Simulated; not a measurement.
## SiC, response to strain

Take SiC in the zinc blende structure (space group F-43m, No. 216; a = 4.380 Å) as the base. Axes: x, y, z lie along the cube axes.

Strains are applied to the cell and any free atomic positions relax.

All numbers come from PBE (plane waves to 420 eV, PAW, no spin-orbit coupling).

Notes on the quantities. energy relative to the base: free energy F.

```csv
uniaxial strain ε_zz (%),energy relative to the base (meV/atom)
0,0.0
0.5,0.3
1,1.3
1.5,2.8
2,5.0
2.5,?
3,11.2
```

Question: Fit ΔE = Aε² + Bε³ (ε in %) to the rows shown and predict the withheld row.

Answer: Least squares on the printed values gives A = 1.26 and B = -0.0062 meV/atom (largest residual 0.0 meV/atom); this predicts 7.8 meV/atom, and the run gives 7.8 meV/atom, in agreement.

Stability against distortions was not tested.

The program is a code for electronic structure.
